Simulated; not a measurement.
A structure of (Hf,Sn)O2 alloy cell HfSnO4 (hypothetical random cell, built as polar orthorhombic Pca2_1 but since collapsed to a nearly centrosymmetric, non-polar structure) off equilibrium:

```yaml
crystal:
  lattice:
    - [5.77132, 0.00267, -0.00717]
    - [0.00423, 9.79276, -0.01443]
    - [-0.00635, -0.00758, 5.27267]
  atoms:
    - { symbol: Sn, position: [0.58074, 0.37324, 0.29122] }
    - { symbol: Hf, position: [0.57572, 0.87431, 0.29925] }
    - { symbol: Hf, position: [0.92446, 0.37585, 0.79088] }
    - { symbol: Sn, position: [0.91917, 0.87699, 0.79866] }
    - { symbol: Sn, position: [0.41758, 0.12553, 0.79787] }
    - { symbol: Hf, position: [0.42315, 0.62419, 0.79397] }
    - { symbol: Sn, position: [0.08255, 0.12424, 0.29229] }
    - { symbol: Hf, position: [0.07692, 0.62559, 0.29608] }
    - { symbol: O, position: [0.85578, 0.48804, 0.12228] }
    - { symbol: O, position: [0.85715, 0.98907, 0.12700] }
    - { symbol: O, position: [0.63904, 0.48604, 0.62306] }
    - { symbol: O, position: [0.64480, 0.99053, 0.62441] }
    - { symbol: O, position: [0.14850, 0.00974, 0.62331] }
    - { symbol: O, position: [0.13782, 0.51366, 0.62505] }
    - { symbol: O, position: [0.35937, 0.01136, 0.12606] }
    - { symbol: O, position: [0.35495, 0.51054, 0.12178] }
    - { symbol: O, position: [0.35280, 0.23951, 0.46608] }
    - { symbol: O, position: [0.36342, 0.73528, 0.46380] }
    - { symbol: O, position: [0.13979, 0.23796, 0.96328] }
    - { symbol: O, position: [0.14308, 0.73823, 0.96677] }
    - { symbol: O, position: [0.64229, 0.26154, 0.96240] }
    - { symbol: O, position: [0.64210, 0.76318, 0.96618] }
    - { symbol: O, position: [0.85653, 0.26052, 0.46478] }
    - { symbol: O, position: [0.86230, 0.76486, 0.46552] }
```

Computed with PBE (plane waves to 420 eV, PAW). Scalar-relativistic, without spin–orbit coupling. Its k-point mesh 4×2×4, Fermi–Dirac width 0.01 eV.

Q: What forces act on the atoms (eV/Å, in the order given), and what is the pressure?

A: 
```csv
atom,Fx,Fy,Fz
Sn1,-0.113,-0.138,-0.035
Hf2,-0.183,0.241,-0.095
Hf3,0.177,-0.240,0.106
Sn4,0.114,0.136,0.029
Sn5,0.183,-0.001,-0.102
Hf6,0.096,-0.013,0.103
Sn7,-0.177,0.041,0.105
Hf8,-0.113,-0.027,-0.112
O9,-0.070,0.001,-0.060
O10,0.120,0.020,-0.042
O11,-0.116,0.001,-0.197
O12,-0.032,0.028,0.077
O13,-0.059,-0.104,-0.121
O14,0.082,0.162,-0.107
O15,-0.005,0.094,-0.095
O16,0.096,-0.045,0.080
O17,0.045,0.112,0.115
O18,-0.082,-0.113,0.096
O19,0.017,-0.085,0.098
O20,-0.073,0.084,-0.077
O21,-0.130,-0.051,0.034
O22,0.098,-0.015,0.073
O23,0.026,-0.070,-0.088
O24,0.097,-0.019,0.214
```

Pressure: 1.03 GPa.
